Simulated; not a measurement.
Starting geometry of a relaxation of a model of amorphous Ge$_{12}$Sb$_{12}$Te$_{30}$, as a machine-learned potential (CHGNet) left it. It is a model cell: composition and starting density were chosen by hand, and all elements were melted together.

```xyz
54
Lattice="11.9063 0.0000 0.0000 0.0000 11.9063 0.0000 0.0000 0.0000 11.9063" Properties=species:S:1:pos:R:3 pbc="T T T"
Ge    10.1797     9.1679     5.8385
Ge     3.2974     6.5149     9.2158
Ge     7.3609     6.1183     9.2128
Ge     7.6656     5.7520     5.4379
Ge    10.0804    11.5335     2.7787
Ge     3.1078     1.8162     6.3345
Ge     0.3423     0.2439     0.9605
Ge     5.0671     8.2876     0.4586
Ge     5.4153    11.8751     8.0459
Ge     5.1819     0.4046    11.8509
Ge     4.4024     4.1064     1.5323
Ge     9.9860     0.9602     9.2479
Sb     2.0203     9.9988    10.0868
Sb     6.6374     2.6519    10.7247
Sb    11.4841     3.9756    11.7041
Sb     4.3122     8.6871     6.0513
Sb     6.6855     9.9115     3.0368
Sb     9.4264     3.1215     3.4545
Sb     0.3952     2.9461     6.6994
Sb     2.2419     5.8361     2.2578
Sb     5.0697     2.9504     4.1799
Sb    10.7555     8.1744     0.4651
Sb     0.8577    10.7445     6.7747
Sb    11.2493     6.8904     8.4032
Te     8.7098     7.9319     3.9352
Te     3.1361    11.2552     5.0136
Te     0.0893     9.6723     2.6365
Te     6.5938    10.6370     5.9233
Te     6.2236     0.8332     2.3723
Te     8.6986     3.4927     8.9505
Te     1.6765     7.3189    11.5555
Te     4.6189     9.1975     9.0794
Te    11.0670    10.5920    10.5962
Te     5.3090     6.0335     7.1094
Te     6.9890     4.8343     2.7378
Te    11.9050     1.4308     3.6746
Te     8.7940     8.3274     8.1752
Te    10.0834     0.0894     6.6693
Te     9.6766     1.7118     0.7569
Te     1.7928     0.8277     8.7808
Te     7.7010     8.9573     0.4692
Te     1.1958     4.6163     9.1145
Te     4.7098     2.6404     8.6552
Te     0.9437     7.8762     6.1508
Te     2.4804     4.3062     5.0238
Te     2.1907     2.8582     0.6308
Te     7.3899    11.7050     9.9783
Te     5.2237     5.7179    11.2413
Te     4.3446     7.7535     3.1502
Te    10.4411     5.0847     6.1367
Te     3.0627    10.9805     0.8449
Te    11.2805     5.3585     2.4903
Te     9.2227     5.8357    11.4142
Te     7.4935     2.7861     5.6940
```

Calculation: PBE-D3(BJ), scalar-relativistic without spin-orbit coupling, PAW (unnamed code default set, large-core Te) (plane waves to 420 eV). Sampling: one k-point at (1/4, 1/4, 1/4); Fermi-Dirac width 0.05 eV; no spin polarisation. The cell may change its volume and shape.

Neighbours within Ge-Ge 2.85 Å, Ge-Sb 3.11 Å, Ge-Te 3.16 Å, Sb-Sb 3.38 Å, Sb-Te 3.42 Å, Te-Te 3.31 Å count as bonded.

Problem. What does the relaxation do?

Solution. The energy falls by 150 meV/atom in 56 steps, and the largest force component goes from 1.00 to 0.029 eV/Å. The calculation finished and met its thresholds. The volume changes by -4.0 %, to 1620.1 Å³ (the energy change holds a step of up to some meV/atom where a fresh plane-wave basis is taken at the new cell). Stress components of up to 0.1 GPa stay. Mean coordination at one set of cut-offs (metal atoms count anions alone where O, N, F or Cl are present): Ge 4.33 to 4.08, Sb 5.00 to 5.75, Te 3.47 to 3.67.

Problem. Which 6 atoms move most, and how (Å, apart from the cell's own change and a common shift)?

Solution. 
| atom | dx | dy | dz |
|---|---|---|---|
| Sb13 | -1.79 | -1.00 | 0.19 |
| Ge6 | 1.42 | -0.67 | -0.97 |
| Te32 | -1.40 | -0.70 | -0.34 |
| Te33 | -1.08 | -0.16 | 1.05 |
| Ge2 | 0.41 | -0.85 | -1.12 |
| Ge9 | -0.89 | -0.31 | 1.10 |
